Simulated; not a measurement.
A structure of (Ga,Bi)2O3 alloy cell BiGa7O12 (beta-gallia start) off equilibrium:

```yaml
crystal:
  lattice:
    - [4.89304, -1.57695, 5.83496]
    - [6.32601, 4.68903, -0.01874]
    - [-1.54991, 6.39485, 5.96384]
  atoms:
    - { symbol: Ga, position: [0.84286, 0.85498, 0.84057] }
    - { symbol: Ga, position: [0.08660, 0.59818, 0.57116] }
    - { symbol: Ga, position: [0.60233, 0.08024, 0.11830] }
    - { symbol: Ga, position: [0.35850, 0.32894, 0.34694] }
    - { symbol: Ga, position: [0.90673, 0.40946, 0.41201] }
    - { symbol: Ga, position: [0.14905, 0.15567, 0.18748] }
    - { symbol: Ga, position: [0.65887, 0.66725, 0.63466] }
    - { symbol: Bi, position: [0.39297, 0.91550, 0.90928] }
    - { symbol: Ga, position: [0.02105, 0.77348, 0.17984] }
    - { symbol: Bi, position: [0.27711, 0.48119, 0.91205] }
    - { symbol: Ga, position: [0.79893, 0.02877, 0.41767] }
    - { symbol: Ga, position: [0.55702, 0.28509, 0.64883] }
    - { symbol: Ga, position: [0.71954, 0.46752, 0.08593] }
    - { symbol: Ga, position: [0.94629, 0.23873, 0.83481] }
    - { symbol: Ga, position: [0.46215, 0.70960, 0.33496] }
    - { symbol: Ga, position: [0.20247, 0.96391, 0.58028] }
    - { symbol: O, position: [0.00903, 0.01996, 0.75562] }
    - { symbol: O, position: [0.24371, 0.76293, 0.48587] }
    - { symbol: O, position: [0.73688, 0.26591, 0.00113] }
    - { symbol: O, position: [0.50032, 0.51070, 0.24130] }
    - { symbol: O, position: [0.77068, 0.23218, 0.49989] }
    - { symbol: O, position: [0.00298, 0.98432, 0.25243] }
    - { symbol: O, position: [0.53021, 0.48852, 0.73052] }
    - { symbol: O, position: [0.22168, 0.71455, 0.01993] }
    - { symbol: O, position: [0.08345, 0.56372, 0.35327] }
    - { symbol: O, position: [0.34882, 0.27990, 0.14388] }
    - { symbol: O, position: [0.82952, 0.81452, 0.57890] }
    - { symbol: O, position: [0.61088, 0.07509, 0.82362] }
    - { symbol: O, position: [0.68176, 0.67744, 0.90871] }
    - { symbol: O, position: [0.91467, 0.43769, 0.64751] }
    - { symbol: O, position: [0.41425, 0.93172, 0.17355] }
    - { symbol: O, position: [0.15478, 0.18201, 0.41445] }
    - { symbol: O, position: [0.43084, 0.88432, 0.65421] }
    - { symbol: O, position: [0.68218, 0.63757, 0.42003] }
    - { symbol: O, position: [0.13844, 0.20420, 0.94957] }
    - { symbol: O, position: [0.92893, 0.39408, 0.19092] }
    - { symbol: O, position: [0.33339, 0.36032, 0.56186] }
    - { symbol: O, position: [0.58450, 0.10218, 0.33114] }
    - { symbol: O, position: [0.05077, 0.65289, 0.77742] }
    - { symbol: O, position: [0.81487, 0.86478, 0.06954] }
```

All values below come from PBE (plane waves to 420 eV, PAW). No spin–orbit coupling. Its k-point mesh 3×3×3, Fermi–Dirac width 0.01 eV.

**Question.** What forces act on the atoms (eV/Å, in the order given), and what is the pressure?

**Answer.** 
| atom | Fx | Fy | Fz |
|---|---|---|---|
| Ga1 | 0.024 | 0.013 | 0.046 |
| Ga2 | 0.048 | 0.043 | -0.018 |
| Ga3 | -0.035 | 0.071 | 0.063 |
| Ga4 | -0.042 | 0.001 | -0.021 |
| Ga5 | 0.076 | 0.108 | 0.138 |
| Ga6 | 0.012 | -0.105 | 0.026 |
| Ga7 | 0.070 | -0.046 | -0.049 |
| Bi8 | -0.148 | -0.041 | -0.199 |
| Ga9 | 0.134 | -0.085 | 0.031 |
| Bi10 | 0.052 | -0.015 | -0.172 |
| Ga11 | 0.034 | 0.041 | 0.012 |
| Ga12 | 0.107 | 0.111 | 0.022 |
| Ga13 | -0.149 | -0.030 | -0.075 |
| Ga14 | -0.115 | -0.001 | -0.034 |
| Ga15 | -0.034 | 0.004 | -0.075 |
| Ga16 | -0.111 | 0.016 | 0.080 |
| O17 | 0.062 | -0.048 | 0.050 |
| O18 | -0.107 | 0.007 | -0.097 |
| O19 | 0.045 | 0.050 | -0.074 |
| O20 | -0.036 | 0.002 | 0.009 |
| O21 | -0.137 | -0.132 | -0.030 |
| O22 | -0.068 | 0.056 | 0.041 |
| O23 | 0.149 | -0.055 | 0.100 |
| O24 | -0.207 | -0.134 | -0.012 |
| O25 | -0.141 | -0.069 | 0.028 |
| O26 | -0.071 | 0.129 | -0.043 |
| O27 | 0.014 | -0.020 | -0.106 |
| O28 | -0.064 | 0.075 | -0.066 |
| O29 | 0.057 | -0.003 | 0.139 |
| O30 | 0.084 | -0.045 | 0.059 |
| O31 | 0.158 | 0.052 | -0.032 |
| O32 | 0.079 | -0.036 | -0.062 |
| O33 | 0.108 | 0.091 | 0.094 |
| O34 | 0.124 | -0.007 | 0.107 |
| O35 | 0.151 | -0.069 | 0.030 |
| O36 | 0.162 | 0.031 | 0.056 |
| O37 | -0.094 | -0.018 | -0.091 |
| O38 | -0.072 | -0.054 | -0.043 |
| O39 | -0.051 | 0.144 | 0.200 |
| O40 | -0.068 | -0.034 | -0.031 |

Pressure: 0.30 GPa.
